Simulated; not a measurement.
Subject: the reaction energy. Reaction: KFe(CN)3 (Fm-3m) + Fe(CN)3 (Fm-3m) → KFe2(CN)6 (F-43m). Negative: the products are lower in energy.

KFe2(CN)6 (F-43m), 15 atoms in the cell; this is a structure built by hand that this text hasn't matched to a measured one; spin state with PBE: net moment 5.0 μB a cell, k-point mesh 6×6×6 on the run's own vectors.
```
CELL_PARAMETERS angstrom
      0.00000     5.13158     5.13158
      5.13158     0.00000     5.13158
      5.13158     5.13158     0.00000
ATOMIC_POSITIONS crystal
  Fe 0.00000 0.00000 0.00000
  Fe 0.50000 0.50000 0.50000
  C  0.18323 0.81677 0.18323
  C  0.81677 0.18323 0.81677
  C  0.18323 0.18323 0.81677
  C  0.81677 0.81677 0.18323
  C  0.81677 0.18323 0.18323
  C  0.18323 0.81677 0.81677
  N  0.29764 0.70236 0.29764
  N  0.70236 0.29764 0.70236
  N  0.29764 0.29764 0.70236
  N  0.70236 0.70236 0.29764
  N  0.70236 0.29764 0.29764
  N  0.29764 0.70236 0.70236
  K  0.75000 0.75000 0.75000
```

KFe(CN)3 (Fm-3m), 16 atoms in the cell; this is a structure built by hand that this text hasn't matched to a measured one; spin state with PBE: no moments, k-point mesh 6×6×6 on the run's own vectors.
```
FeKC3N3
1.0
    0.00000     4.97210     4.97210
    4.97210     0.00000     4.97210
    4.97210     4.97210     0.00000
Fe C N K
2 6 6 2
Direct
  0.00000   0.00000   0.00000
  0.50000   0.50000   0.50000
  0.18964   0.81036   0.18964
  0.81036   0.18964   0.81036
  0.18964   0.18964   0.81036
  0.81036   0.81036   0.18964
  0.81036   0.18964   0.18964
  0.18964   0.81036   0.81036
  0.30803   0.69197   0.30803
  0.69197   0.30803   0.69197
  0.30803   0.30803   0.69197
  0.69197   0.69197   0.30803
  0.69197   0.30803   0.30803
  0.30803   0.69197   0.69197
  0.25000   0.25000   0.25000
  0.75000   0.75000   0.75000
```

Fe(CN)3 (Fm-3m), 14 atoms in the cell; this is a structure built by hand that this text hasn't matched to a measured one; metallic (partly filled levels) with PBE; spin state with PBE: parallel moments, net moment 2.0 μB a cell, k-point mesh 6×6×6 on the run's own vectors.
```yaml
crystal:
  lattice:
    - [0.00000, 4.94584, 4.94584]
    - [4.94584, 0.00000, 4.94584]
    - [4.94584, 4.94584, 0.00000]
  atoms:
    - { symbol: Fe, position: [0.00000, 0.00000, 0.00000] }
    - { symbol: Fe, position: [0.50000, 0.50000, 0.50000] }
    - { symbol: C, position: [0.19143, 0.80857, 0.19143] }
    - { symbol: C, position: [0.80857, 0.19143, 0.80857] }
    - { symbol: C, position: [0.19143, 0.19143, 0.80857] }
    - { symbol: C, position: [0.80857, 0.80857, 0.19143] }
    - { symbol: C, position: [0.80857, 0.19143, 0.19143] }
    - { symbol: C, position: [0.19143, 0.80857, 0.80857] }
    - { symbol: N, position: [0.30941, 0.69059, 0.30941] }
    - { symbol: N, position: [0.69059, 0.30941, 0.69059] }
    - { symbol: N, position: [0.30941, 0.30941, 0.69059] }
    - { symbol: N, position: [0.69059, 0.69059, 0.30941] }
    - { symbol: N, position: [0.69059, 0.30941, 0.30941] }
    - { symbol: N, position: [0.30941, 0.69059, 0.69059] }
```

Plane-wave PAW calculations with the program, its default PAW set, cutoff 420 eV. The structures are at rest with PBE; other levels are single points on them. Neutral cells; Fermi-Dirac smearing of at most 0.05 eV in the solids, energies taken to zero width. The lattices are those relaxed with PBE, so at other levels the solids can be strained, which adds to the spread. A dispersion term (D3(BJ), or D4 for r2SCAN) was computed beside these levels and is taken off wherever the name lacks it. Nuclei at rest; no vibrational terms. The structures are the rest points that the relaxations reached, not proven lowest. No Hubbard U is applied. Spin states are those reached from the starting moments, not proven ground states. They differ across the reaction: the N-bound iron is high-spin in KFe2(CN)6, but all iron is low-spin in KFe(CN)3 and Fe(CN)3. The reaction energy therefore includes a change of spin state, which depends strongly on the functional, and isn't that of mixing the two compounds at one spin state. Where moments are parallel, another order may lie lower.

Levels: PBE, LDA, PBEsol, RPBE.

At which levels does the right-hand side lie lower?

uphill: PBE (0.41), LDA (1.50), PBEsol (0.87); downhill: RPBE (-0.08) (values in eV; within 0.05 eV of zero counts as too close to call). The levels shown span 1.58 eV, from RPBE (-0.08) to LDA (1.50). They disagree on the sign.
